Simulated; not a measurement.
How far PBE and r2SCAN part for Mo, strain tensor (xx, yy, zz, yz, xz, xy) = (+1.70, +0.11, +0.69, +1.10, +0.36, −1.46) %

Consider Mo in the bcc (W type) structure (space group Im-3m, No. 229; a = 3.1612 Å; relaxed with 0.1 eV smearing). Axes: x, y, z lie along the cube axes.

(Cell as relaxed with PBE.)

Levels (PAW, earlier PAW set): PBE (420 eV, no spin-orbit coupling); r2SCAN (500 eV, scalar-relativistic without spin-orbit coupling).

Each level relaxes its own structure.

```tsv
base	PBE	r2SCAN
volume per atom	15.79 Å³	15.65 Å³
lattice parameter a	3.161 Å	3.151 Å
band gap	zero	zero
```

One thing is altered: strain tensor (xx, yy, zz, yz, xz, xy) = (+1.70, +0.11, +0.69, +1.10, +0.36, −1.46) %; the atoms relax in the strained cell.

```tsv
quantity	PBE	r2SCAN
pressure (mean of the normal stresses, compression positive)	-5.8 GPa	-6.1 GPa
shortest interatomic distance	2.707 Å	2.699 Å
energy relative to the base (free energy F)	+16 meV/atom	+16 meV/atom
```

PBE's pressure lies 0.3 GPa above r2SCAN's; PBE's shortest interatomic distance lies 0.0085 Å above r2SCAN's (0.3 %); the two agree on the energy relative to the base. Neither level is exact; r2SCAN is the comparison here, not a measurement.

No phonon test of stability was made. The final runs are not spin-polarised.
